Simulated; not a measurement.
**Unnamed-code run on a (001) slab of TiPt3 (cut from a parent of space group no. 221; 8 atoms in the cell): self-consistent single point**

Computed with PBE, PAW files (plane waves; the unnamed code).

Input:

Unnamed-code input:
```yaml
crystal:
  lattice:
    - [3.92453000, 0.00000000, 0.00000000]
    - [0.00000000, 3.92453000, 0.00000000]
    - [0.00000000, 0.00000000, 21.88680000]
  atoms:
    - { symbol: Ti, position_ang: [0.00250385, 0.03100771, 9.96449098] }
    - { symbol: Ti, position_ang: [-0.02895911, -0.01341404, 13.87507120] }
    - { symbol: Pt, position_ang: [1.93301155, 1.94359601, 9.98009627] }
    - { symbol: Pt, position_ang: [-0.00759789, 1.91768234, 8.01779144] }
    - { symbol: Pt, position_ang: [1.99954411, 0.01673420, 7.97863596] }
    - { symbol: Pt, position_ang: [1.97802591, 1.96437247, 13.87259799] }
    - { symbol: Pt, position_ang: [0.02427714, 1.97185263, 11.95128714] }
    - { symbol: Pt, position_ang: [1.94825443, 0.01722869, 11.90742599] }
basis:
  ecutwfc: 30.9 Ry
kpoints:
  mp_grid: { grid: [7, 7, 1] }
hamiltonian:
  xc: pbe
  pseudopotentials: { paw: { folder: ./paw }, kind: paw }
scf:
  occupations: { method: methfessel_paxton, width: 0.0073 Ry }
output:
  forces: true
  eigenvalues: true
  stress: true
```

The program printed (abridged):

```
WARN dft: RAYON_NUM_THREADS=1 ignored (pool sized by the plan → 1); use --threads N
Pseudopotentials: kind: paw
Pseudopotential: Ti, paw, valence charge 12
Pseudopotential: Pt, paw, valence charge 18
Crystal: 8 atoms, lattice volume = 337.099 Å³
Basis set: ecut = 420.4159175005146 eV, 6633 PW (Γ), exchange–correlation on 54×54×300 points (8 copies of the dense FFT grid, shifted against one another)
Bands: 80, of which v1, the nominal top of the filled ones, is band 66 counted from 1 (65 counted from 0)
Symmetry: 1 space group operations
Space group: P1 (ITA 1), of the structure as read, at distance tolerance 7.0e-5 Å
k-points: 25 of 49 (time reversal used)
Initial density: superposition of atomic densities (neutral atoms: chi_scale 0, normalization atom)
Initial wavefunctions: pseudopotential atomic-orbital guess
Eigensolver: davidson
Functional: x = pbe(κ = 0.804, μ = 0.2195149727645171), c = pbe(β = 0.06672455060314922)
SCF iter   1: F=—  HF=-80153.958351 eV  |F-HF|=—  |Δ(HF+E_count)|=         —  Δρ=6.66e-2  dr2=2.77e1  ethr=3.10e-3  ⟨swp⟩=8.0  Hψ=8356  notcnv=0
all-band conjugate gradients solve this SCF's bands
preconditioner: auto → LDOS
SCF iter   2: F=—  HF=-80157.312601 eV  |F-HF|=—  |Δ(HF+E_count)|=    3.35e0  S|Δr|=    0.00e0  Δρ=7.73e-2  dr2=4.65e1  ethr=3.10e-3  ⟨swp⟩=3.4  Hψ=5225  notcnv=0  defer=114
SCF iter   3: F=—  HF=-80150.218577 eV  |F-HF|=—  |Δ(HF+E_count)|=    7.09e0  S|Δr|=    0.00e0  Δρ=1.62e-2  dr2=1.54e0  ethr=3.10e-3  ⟨swp⟩=2.5  Hψ=3936  notcnv=0  defer=123
SCF iter   4: F=—  HF=-80150.026086 eV  |F-HF|=—  |Δ(HF+E_count)|=   1.92e-1  S|Δr|=    0.00e0  Δρ=3.32e-3  dr2=6.23e-2  ethr=1.16e-3  ⟨swp⟩=2.2  Hψ=3240  notcnv=0  defer=127
SCF iter   5: F=—  HF=-80150.021123 eV  |F-HF|=—  |Δ(HF+E_count)|=   4.96e-3  S|Δr|=    0.00e0  Δρ=2.11e-3  dr2=3.94e-2  ethr=4.72e-5  ⟨swp⟩=3.1  Hψ=3910  notcnv=0  defer=127
SCF iter   6: F=—  HF=-80150.020276 eV  |F-HF|=—  |Δ(HF+E_count)|=   8.47e-4  S|Δr|=    0.00e0  Δρ=8.80e-4  dr2=4.79e-3  ethr=2.98e-5  ⟨swp⟩=2.1  Hψ=2236  notcnv=0  defer=127
SCF iter   7: F=—  HF=-80150.020628 eV  |F-HF|=—  |Δ(HF+E_count)|=   3.52e-4  S|Δr|=    0.00e0  Δρ=4.79e-4  dr2=1.97e-3  ethr=3.63e-6  ⟨swp⟩=2.0  Hψ=2821  notcnv=0  defer=127
SCF iter   8: F=—  HF=-80150.020563 eV  |F-HF|=—  |Δ(HF+E_count)|=   6.56e-5  S|Δr|=    0.00e0  Δρ=3.26e-4  dr2=6.95e-4  ethr=1.49e-6  ⟨swp⟩=2.0  Hψ=2410  notcnv=0  defer=127
SCF iter   9: F=—  HF=-80150.020526 eV  |F-HF|=—  |Δ(HF+E_count)|=   3.73e-5  S|Δr|=    0.00e0  Δρ=1.62e-4  dr2=1.92e-4  ethr=5.27e-7  ⟨swp⟩=2.0  Hψ=2633  notcnv=0  defer=127
SCF iter  10: F=—  HF=-80150.020500 eV  |F-HF|=—  |Δ(HF+E_count)|=   2.58e-5  S|Δr|=    0.00e0  Δρ=5.26e-5  dr2=2.03e-5  ethr=1.45e-7  ⟨swp⟩=2.1  Hψ=2710  notcnv=0  defer=127
SCF iter  11: F=—  HF=-80150.019817 eV  |F-HF|=—  |Δ(HF+E_count)|=   6.82e-4  S|Δr|=    0.00e0  Δρ=2.74e-5  dr2=5.38e-6  ethr=1.53e-8  ⟨swp⟩=2.0  Hψ=2591  notcnv=0  defer=127
SCF iter  12: F=—  HF=-80150.019818 eV  |F-HF|=—  |Δ(HF+E_count)|=   2.74e-7  S|Δr|=    0.00e0  Δρ=9.29e-6  dr2=7.80e-7  ethr=4.07e-9  ⟨swp⟩=2.0  Hψ=2402  notcnv=0  defer=127
SCF iter  13: F=—  HF=-80150.019818 eV  |F-HF|=—  |Δ(HF+E_count)|=   1.25e-7  S|Δr|=    0.00e0  Δρ=5.09e-6  dr2=1.88e-7  ethr=5.91e-10  ⟨swp⟩=2.0  Hψ=2629  notcnv=0  defer=127
SCF iter  14: F=-80150.019818 eV  HF=-80150.019818 eV  |F-HF|=1.43e-8  |Δ(HF+E_count)|=   1.40e-7  S|Δr|=    0.00e0  Δρ=2.45e-6  dr2=4.60e-8  ethr=7.58e-11  ⟨swp⟩=13.4  Hψ=8589  notcnv=0
SCF 1 converged in 14 iterations: F = -80150.019818 eV  dr2 = 4.60e-8
SCF converged after 14 iterations
Stability not checked (fill_not_monotonic)
Free energy (F): -80150.019818 eV
Harris-Foulkes:  -80150.019818 eV  (|F-HF|=1.43e-8)
Internal energy: -80150.008171 eV  (E = F + TS)
E sigma→0 (E₀):  -80150.016906 eV
Entropy (-TS):   -0.011647 eV (-1.456 meV/atom)
Fermi energy:    4.530382 eV
--- Per-component energies (eV) ---
  E_band       = -3334.547437
  E_kinetic    = 4136.584474
  E_local      = -167910.991169  (includes V_loc(G=0)·N_el)
  E_nonlocal   = 1340.482939
  E_hartree    = 81634.016812
  E_xc         = -1624.219328
  E_vxc        = -1916.028481  (∫ρ·V_xc dr)
  E_paw        = -58986.302258  (= ΣΔE_a)
  E_vpaw       = -2252.630409  (= ΣTr[D̂ρ^β])
  E_aug_tail   = 0.006587  (compensation charges beyond the density's cutoff)
  E_ewald      = 61260.413771
  E_smearing   = -0.011647  (= −TS)
  E_closure    = 0.000000  (closes the sum)
  Σ components = -80150.019818   (vs F -80150.019818, Δ=0.00e0)
--- Forces (eV/Å), atoms counted from 1 ---
  atom   1  Ti    -0.02752403    -0.19728236    -1.60477489
  atom   2  Ti     0.05239799     0.05354241    -0.13573426
  atom   3  Pt     0.22100367     0.29915598    -0.83076912
  atom   4  Pt     0.17474961     0.43673464     0.62315488
  atom   5  Pt    -0.27299391    -0.42202705     0.94002875
  atom   6  Pt     0.04177855     0.06032021     0.18908326
  atom   7  Pt    -0.47506357     0.02215716     0.28532008
  atom   8  Pt     0.28564759    -0.25258265     0.53362035
  max |Σ_I F_I| component: 7.09e-5 eV/Å
--- Stress (GPa, compression-positive) ---
       -1.942505       0.077595       0.087799
        0.077595      -2.064121      -0.004304
        0.087799      -0.004304      -0.609492
  P = ⅓ Tr σ = -1.5387 GPa (-15.387 kbar)
  The stress holds the Pulay correction. Without it, at fixed plane waves, as pw.x and ABINIT print it: P = -1.5654 GPa
--- Band table (eV; the first three rows and the last of 25) ---
  k-point 0: bands = ["-94.2503", "-94.2195", "-94.0624", "-93.6083", "-93.3833", "-93.3217", "-53.2888", "-53.2429", "-48.5204", "-48.5136", "-48.4462", "-48.3643", "-48.2968", "-48.2892", "-48.2076", "-48.2008", "-48.1887", "-47.8120", "-47.8099", [...]
  k-point 1: bands = ["-94.2495", "-94.2202", "-94.0624", "-93.6083", "-93.3829", "-93.3220", "-53.2889", "-53.2430", "-48.5110", "-48.5031", "-48.4428", "-48.3712", "-48.3079", "-48.2993", "-48.2066", "-48.2011", "-48.1873", "-47.8118", "-47.8097", [...]
  k-point 2: bands = ["-94.2475", "-94.2221", "-94.0625", "-93.6083", "-93.3820", "-93.3229", "-53.2891", "-53.2433", "-48.4853", "-48.4740", "-48.4322", "-48.3883", "-48.3380", "-48.3283", "-48.2058", "-48.1994", "-48.1852", "-47.8114", "-47.8091", [...]
  k-point 24: bands = ["-94.2455", "-94.2240", "-94.0625", "-93.6083", "-93.3813", "-93.3236", "-53.2890", "-53.2432", "-48.4893", "-48.4587", "-48.4231", "-48.3990", "-48.3644", "-48.3199", "-48.2071", "-48.1980", "-48.1867", "-47.8111", [...]
```

The run converged in 14 iterations.

The starting cell comes from a database of computed structures (which also holds hypothetical and non-ambient phases and stackings), without a prior relaxation at this level. The slab is cut from that crystal, and its faces are unrelaxed. Its atoms were displaced at random. Spin-orbit coupling is off. Spin polarisation is off. The two faces of this cut differ, and no dipole correction was used. Forces in this geometry exceed 1 eV/Å.

Cost on one core of a shared machine: roughly 40 s.
